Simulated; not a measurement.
The reference is InN in the zinc blende structure (space group F-43m, No. 216; a = 5.049 Å).

(Cell as relaxed with PBE.)

Levels (PAW): PBE (420 eV, scalar-relativistic without spin-orbit coupling); PBEsol (420 eV, scalar-relativistic without spin-orbit coupling).

Each level relaxes its own structure.

| quantity | PBE | PBEsol |
|---|---|---|
| volume per atom | 16.09 Å³ | 15.50 Å³ |
| lattice parameter a | 5.049 Å | 4.987 Å |
| band gap | zero | zero |

PBE's volume per atom lies 0.59 Å³ above PBEsol's (3.8 %); PBE's lattice parameter a lies 0.062 Å above PBEsol's (1.3 %); the two agree on the band gap. Neither level is exact; PBEsol is the comparison here, not a measurement.

Stability against distortions was not tested. All final runs are without spin polarisation. This is not the structure that InN has at room temperature and ambient pressure. InN is a semiconductor: the zero gap is a failure that PBE and PBEsol share, as semilocal functionals underestimate gaps, so their agreement doesn't confirm it.
